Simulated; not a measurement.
Mg vacancy + 2 H in rock-salt MgO. These are PBE, PAW (plane waves to 420 eV) values and carry that method's errors.

The input as run:

Input:
```yaml
crystal:
  lattice:
    - [8.50724366, 0.0, 0.0]
    - [0.0, 8.50724366, 0.0]
    - [0.0, 0.0, 8.50724366]
  atoms:
    - { symbol: Mg, position: [-0.0001552177, 0.2542614821, 0.2541624881] }
    - { symbol: Mg, position: [0.2576503485, 0.0000773137, 0.2471109548] }
    - { symbol: Mg, position: [0.2576500452, 0.2472019397, -0.0000162202] }
    - { symbol: O, position: [-0.000157969, -0.0010509507, 0.24290731] }
    - { symbol: O, position: [-0.0001539966, 0.2430014764, -0.0011449627] }
    - { symbol: O, position: [0.2609038493, 0.0030633751, 0.0029675027] }
    - { symbol: O, position: [0.2481403486, 0.2495343568, 0.249439637] }
    - { symbol: Mg, position: [-0.0001523006, -0.0027560245, 0.5057289845] }
    - { symbol: Mg, position: [-0.0001536874, 0.2497518018, 0.7388252089] }
    - { symbol: Mg, position: [0.2442526803, 0.0014303743, 0.7574957712] }
    - { symbol: Mg, position: [0.2511154027, 0.2492202743, 0.4997319277] }
    - { symbol: O, position: [-0.0001548499, 0.0053156105, 0.7415531681] }
    - { symbol: O, position: [-0.0001550134, 0.2486882688, 0.4952463606] }
    - { symbol: O, position: [0.2477661608, 0.0005142283, 0.496516927] }
    - { symbol: O, position: [0.2487517526, 0.2509202087, 0.7499092942] }
    - { symbol: Mg, position: [-0.0001561691, 0.5058256935, -0.0028461833] }
    - { symbol: Mg, position: [-0.0001554343, 0.7389198852, 0.2496600406] }
    - { symbol: Mg, position: [0.2511161622, 0.4998267387, 0.2491270692] }
    - { symbol: Mg, position: [0.2442519687, 0.7575887597, 0.0013370499] }
    - { symbol: O, position: [-0.0001550558, 0.4953432059, 0.2485939299] }
    - { symbol: O, position: [-0.0001550835, 0.7416534268, 0.0052237686] }
    - { symbol: O, position: [0.2477638491, 0.496611959, 0.0004208219] }
    - { symbol: O, position: [0.2487515769, 0.7500050737, 0.2508271609] }
    - { symbol: Mg, position: [-0.0001555285, 0.5021305803, 0.5020378481] }
    - { symbol: Mg, position: [-0.0001529739, 0.759678131, 0.7595819317] }
    - { symbol: Mg, position: [0.2494307413, 0.5013635406, 0.7513003783] }
    - { symbol: Mg, position: [0.2494336094, 0.7513941194, 0.5012704921] }
    - { symbol: O, position: [-0.000153941, 0.497775975, 0.7501783833] }
    - { symbol: O, position: [-0.0001546653, 0.7502707993, 0.4976807912] }
    - { symbol: O, position: [0.2491434636, 0.5000819866, 0.499988639] }
    - { symbol: O, position: [0.2482814687, 0.7514433951, 0.7513490974] }
    - { symbol: Mg, position: [0.4998439901, -0.0014052379, -0.0014995062] }
    - { symbol: Mg, position: [0.4998450512, 0.2508768358, 0.2507839769] }
    - { symbol: Mg, position: [0.7420414679, 0.0000764462, 0.2471049886] }
    - { symbol: Mg, position: [0.7420344782, 0.2472057888, -0.0000174344] }
    - { symbol: O, position: [0.4998440012, 0.0004528242, 0.2534974123] }
    - { symbol: O, position: [0.4998427872, 0.253592116, 0.0003587897] }
    - { symbol: O, position: [0.7387817204, 0.0030648712, 0.0029683082] }
    - { symbol: O, position: [0.7515491304, 0.2495347186, 0.2494381722] }
    - { symbol: Mg, position: [0.499846661, -0.0005654538, 0.5025538192] }
    - { symbol: Mg, position: [0.4998446324, 0.2498533388, 0.7491910371] }
    - { symbol: Mg, position: [0.7554386226, 0.0014309706, 0.7574989064] }
    - { symbol: Mg, position: [0.7485752152, 0.2492172104, 0.4997328818] }
    - { symbol: O, position: [0.499844334, 0.0011172714, 0.7480789857] }
    - { symbol: O, position: [0.4998459227, 0.2507915594, 0.4996927423] }
    - { symbol: O, position: [0.7519261418, 0.0005151668, 0.4965150363] }
    - { symbol: O, position: [0.7509388988, 0.2509195868, 0.7499101296] }
    - { symbol: Mg, position: [0.4998441488, 0.5026480827, -0.0006594495] }
    - { symbol: Mg, position: [0.4998464703, 0.7492859824, 0.2497603347] }
    - { symbol: Mg, position: [0.7485734917, 0.4998260919, 0.2491275789] }
    - { symbol: Mg, position: [0.7554399336, 0.7575901463, 0.0013374601] }
    - { symbol: O, position: [0.4998444664, 0.4997867292, 0.2506981718] }
    - { symbol: O, position: [0.4998444259, 0.7481741583, 0.0010228366] }
    - { symbol: O, position: [0.7519245247, 0.4966117746, 0.0004212468] }
    - { symbol: O, position: [0.75093704, 0.75000299, 0.2508258092] }
    - { symbol: Mg, position: [0.4998462392, 0.5013202956, 0.5012271832] }
    - { symbol: Mg, position: [0.4998453241, 0.7520587829, 0.7519650828] }
    - { symbol: Mg, position: [0.7502600349, 0.501364949, 0.7513012422] }
    - { symbol: Mg, position: [0.750259289, 0.7513965124, 0.5012717203] }
    - { symbol: O, position: [0.4998455537, 0.5008561353, 0.749935654] }
    - { symbol: O, position: [0.4998459783, 0.7500289343, 0.5007622036] }
    - { symbol: O, position: [0.7505468352, 0.5000822375, 0.4999890699] }
    - { symbol: O, position: [0.7514100179, 0.7514451174, 0.7513509951] }
    - { symbol: H, position: [-0.0001380677, -0.0277422518, 0.1299067921] }
    - { symbol: H, position: [-0.0001567623, 0.129996994, -0.0278174384] }
  host:
    repeats: [2, 2, 2]
    atoms:
      - { symbol: Mg, position: [0.0, 0.0, 0.0] }
      - { symbol: Mg, position: [0.0, 0.5, 0.5] }
      - { symbol: Mg, position: [0.5, 0.0, 0.5] }
      - { symbol: Mg, position: [0.5, 0.5, 0.0] }
      - { symbol: O, position: [0.0, 0.0, 0.5] }
      - { symbol: O, position: [0.0, 0.5, 0.0] }
      - { symbol: O, position: [0.5, 0.0, 0.0] }
      - { symbol: O, position: [0.5, 0.5, 0.5] }
basis:
  ecutwfc: 420
  ecutrho_ratio: 4
  xc_grid: 2
kpoints:
  mp_grid: { grid: [2, 2, 2], shift: [0.5, 0.5, 0.5] }
hamiltonian:
  xc: pbe
  dispersion: none
  pseudopotentials: { kind: paw }
scf:
  n_extra_bands: 20
  occupations: { method: fermi_dirac, width: 0.01 }
checkpoint:
  read: qp0m0.run
  write: qp0m0.mesh.run
  write_every: 1000
  write_wavefunctions: false
output:
  forces: true
  eigenvalues: true
  eigenstates:
    kpoints:
      - [0.0, 0.0, 0.0]
    e_range: [-5.5, 5.5]
    localisation: true
```

Program output, shortened and rounded:

```
WARN at least one further symmetry operation maps every atom of the structure, as the run holds it, onto an atom to within 2.39e-5 (fractional), and is not …
WARN dft: RAYON_NUM_THREADS=4 ignored (pool sized by the plan → 4); use --threads N
Pseudopotentials: kind: paw
Pseudopotential: Mg, paw, valence charge 10
Pseudopotential: O, paw, valence charge 6
Pseudopotential: H, paw, valence charge 1
Functional definition: PBE
Crystal: 65 atoms, lattice volume = 615.696 Å³
Basis set: ecut = 420 eV, 12053 PW (Γ), exchange–correlation on 120×120×120 points (8 copies of the dense FFT grid, shifted against one another)
Bands: 272, of which v1, the nominal top of the filled ones, is band 252 counted from 1 (251 counted from 0)
Symmetry: 1 space group operations
Space group: P1 (ITA 1), of the structure as read, at distance tolerance 8.5e-5 Å
k-points: 4 of 8 (time reversal used)
Initial density: read from a saved state, or passed on in memory by an earlier SCF of this step, an earlier step, the calling program or the single point that …
Stability of the state it starts from, as read at its close in the unpolarized treatment …
Initial wavefunctions: pseudopotential atomic-orbital guess
Eigensolver: davidson
Functional: x = pbe(κ = 0.804, μ = 0.219515), c = pbe(β = 0.066725)
iter 1 solved again at ethr=6.16e-9 eV; its pass at ethr=3.10e-3 eV (dr2=3.11e-5 eV) is discarded
SCF iter   1: F=—  HF=-77916.652658 eV  |F-HF|=—  |Δ(HF+E_count)|=         —  Δρ=4.88e-6  dr2=1.01e-7  ethr=6.16e-9  ⟨swp⟩=5.0  Hψ=8386  notcnv=0
all-band conjugate gradients solve this SCF's bands
preconditioner: auto → Resta (q_TF=auto, 2.639 Å⁻¹)
SCF iter   2: F=—  HF=-77916.652809 eV  |F-HF|=—  |Δ(HF+E_count)|=   1.51e-4  Δρ=1.38e-6  dr2=1.18e-8  ethr=1.98e-11  ⟨swp⟩=4.2  Hψ=4715  notcnv=0
SCF iter   3: F=-77916.652809 eV  HF=-77916.652809 eV  |F-HF|=2.04e-10  |Δ(HF+E_count)|=  5.68e-10  Δρ=7.68e-7  dr2=4.67e-9  ethr=2.34e-12  ⟨swp⟩=2.0  Hψ=3184  notcnv=0
SCF 1 converged in 3 iterations: F = -77916.652809 eV  dr2 = 4.67e-9
NSCF: frozen V_eff on 1 k-points
SCF converged after 3 iterations
Stability not checked: this state was not tested for a lower state beside it, because too few of the mixer's solves of this state at the end of the SCF gave a …
Free energy (F): -77916.652809 eV
Harris-Foulkes:  -77916.652809 eV  (|F-HF|=2.04e-10)
Internal energy: -77916.652809 eV  (E = F + TS)
E sigma→0 (E₀):  -77916.652809 eV
Fermi energy:    10.199802 eV
--- Per-component energies (eV) ---
  E_band       = -9369.991661
  E_kinetic    = 8110.312206
  E_local      = -51472.025832  (includes V_loc(G=0)·N_el)
  E_nonlocal   = 4477.545261
  E_hartree    = 17893.627610
  E_xc         = -3347.203605
  E_vxc        = -4288.542540  (∫ρ·V_xc dr)
  E_paw        = -14114.264388  (= ΣΔE_a)
  E_vpaw       = -1984.611610  (= ΣTr[D̂ρ^β])
  E_aug_tail   = 0.076907  (compensation charges beyond the density's cutoff)
  E_ewald      = -39464.720968
  E_smearing   = -0.000000  (= −TS)
  E_closure    = -0.000000  (closes the sum)
  Σ components = -77916.652809   (vs F -77916.652809, Δ=0.00e0)
  [band-id]    e_kinetic+e_local+e_nonlocal+2·e_hartree+e_vxc+e_vpaw+e_augmentation_tail = -9369.990388   (vs E_band -9369.991661, Δ=1.27e-3)
--- Forces (eV/Å), atoms counted from 1 ---
  atom   1  Mg    -0.00006229     0.00014331     0.00042121
  atom   2  Mg    -0.00012103    -0.00026697    -0.00020142
  atom   3  Mg    -0.00032586    -0.00000023    -0.00036235
  atom   4  O      0.00028701     0.00102083    -0.00302847
  atom   5  O     -0.00006920    -0.00298513     0.00110402
  atom   6  O      0.00004562     0.00035299     0.00067403
  atom   7  O      0.00093141     0.00006084     0.00014415
  atom   8  Mg    -0.00015825    -0.00042202     0.00020559
  atom   9  Mg    -0.00007780     0.00019325     0.00030389
  atom  10  Mg     0.00023587    -0.00006569    -0.00035230
  atom  11  Mg     0.00020908    -0.00029209    -0.00024136
  atom  12  O      0.00005922    -0.00031408    -0.00046593
  atom  13  O      0.00004315     0.00031818     0.00091515
  atom  14  O     -0.00011038     0.00007801    -0.00006618
  atom  15  O     -0.00002391     0.00029488     0.00037409
  atom  16  Mg     0.00009198     0.00019939    -0.00067729
  atom  17  Mg    -0.00002058     0.00004142     0.00033222
  atom  18  Mg     0.00016569    -0.00023664    -0.00031989
  atom  19  Mg     0.00035702    -0.00024093    -0.00010555
  atom  20  O     -0.00000997     0.00085513     0.00033218
  atom  21  O      0.00005217    -0.00066916    -0.00033240
  atom  22  O     -0.00007209    -0.00008299     0.00007966
  atom  23  O     -0.00004711     0.00033838     0.00024533
  atom  24  Mg     0.00002169    -0.00030643    -0.00038095
  atom  25  Mg    -0.00010259     0.00001457     0.00009085
  atom  26  Mg     0.00024472     0.00036061    -0.00014646
  atom  27  Mg     0.00010033    -0.00020231     0.00031919
  atom  28  O     -0.00009825     0.00030569     0.00016715
  atom  29  O      0.00001262     0.00016826     0.00036392
  atom  30  O      0.00016954    -0.00037379    -0.00040868
  atom  31  O      0.00017558    -0.00008762    -0.00005674
  atom  32  Mg    -0.00004938    -0.00016272    -0.00009608
  atom  33  Mg    -0.00000157     0.00014458     0.00012834
  atom  34  Mg     0.00018166    -0.00015543     0.00001768
  atom  35  Mg     0.00061181    -0.00027516    -0.00026563
  atom  36  O      0.00011733     0.00005150    -0.00000531
  atom  37  O      0.00005154     0.00002487     0.00001936
  atom  38  O      0.00000929     0.00035507     0.00041724
  atom  39  O     -0.00096825     0.00011820     0.00018739
  atom  40  Mg    -0.00003277     0.00012290     0.00011745
  atom  41  Mg    -0.00000587     0.00020119    -0.00008390
  atom  42  Mg    -0.00022788    -0.00008066    -0.00045127
  atom  43  Mg    -0.00017181    -0.00014693    -0.00032365
  atom  44  O      0.00004599    -0.00017695    -0.00007626
  atom  45  O     -0.00005391     0.00009883    -0.00007027
  atom  46  O      0.00006409    -0.00003868    -0.00003138
  atom  47  O     -0.00001154     0.00037301     0.00039678
  atom  48  Mg    -0.00003172     0.00022863     0.00011767
  atom  49  Mg    -0.00008998    -0.00006022     0.00009678
  atom  50  Mg    -0.00017768    -0.00023315    -0.00029796
  atom  51  Mg    -0.00047880    -0.00024593    -0.00016566
  atom  52  O      0.00001176    -0.00005876     0.00008912
  atom  53  O      0.00000631    -0.00014589    -0.00013214
  atom  54  O      0.00012449    -0.00005900     0.00000515
  atom  55  O      0.00014102     0.00044028     0.00032060
  atom  56  Mg    -0.00001431     0.00011037     0.00013554
  atom  57  Mg     0.00000867    -0.00019951    -0.00016628
  atom  58  Mg    -0.00025871     0.00029420    -0.00024621
  atom  59  Mg    -0.00020497    -0.00026681     0.00025673
  atom  60  O     -0.00001270     0.00012618    -0.00007302
  atom  61  O      0.00000307    -0.00004222     0.00016772
  atom  62  O     -0.00012371    -0.00037679    -0.00038434
  atom  63  O     -0.00019553    -0.00017629    -0.00014917
  atom  64  H     -0.00017048     0.00000309     0.00186431
  atom  65  H     -0.00004501     0.00206849    -0.00023158
  max |Σ_I F_I| component: 6.00e-5 eV/Å
--- Band table (eV) ---
  k-point 0: bands = [bands 241 to 262 of 272] ["7.0544", "7.1186", "7.1393", "7.1479", "7.1647", "7.1847", "7.2120", "7.2377", "7.3104", "7.4057", "7.5491", "7.5677", "12.8345", "14.1011", "14.4517", "14.5457", "15.0657", "15.2221", "15.2840", "15.4065", "15.8070", "15.8249"]
  k-point 1: bands = [bands 241 to 262 of 272] ["7.0616", "7.1044", "7.1175", "7.1242", "7.1667", "7.1779", "7.2316", "7.2509", "7.3107", "7.4000", "7.5272", "7.5696", "12.8271", "14.0835", "14.5026", "14.5378", "14.9914", "15.1917", "15.3844", "15.3934", "15.7377", "15.9019"]
  k-point 2: bands = [bands 241 to 262 of 272] ["7.0616", "7.1044", "7.1175", "7.1242", "7.1667", "7.1779", "7.2316", "7.2509", "7.3107", "7.4000", "7.5271", "7.5696", "12.8271", "14.0835", "14.5026", "14.5378", "14.9914", "15.1917", "15.3845", "15.3934", "15.7376", "15.9019"]
  k-point 3: bands = [bands 241 to 262 of 272] ["7.0545", "7.1186", "7.1393", "7.1479", "7.1647", "7.1847", "7.2120", "7.2377", "7.3104", "7.4057", "7.5491", "7.5677", "12.8345", "14.1011", "14.4517", "14.5456", "15.0658", "15.2221", "15.2840", "15.4065", "15.8070", "15.8249"]
```
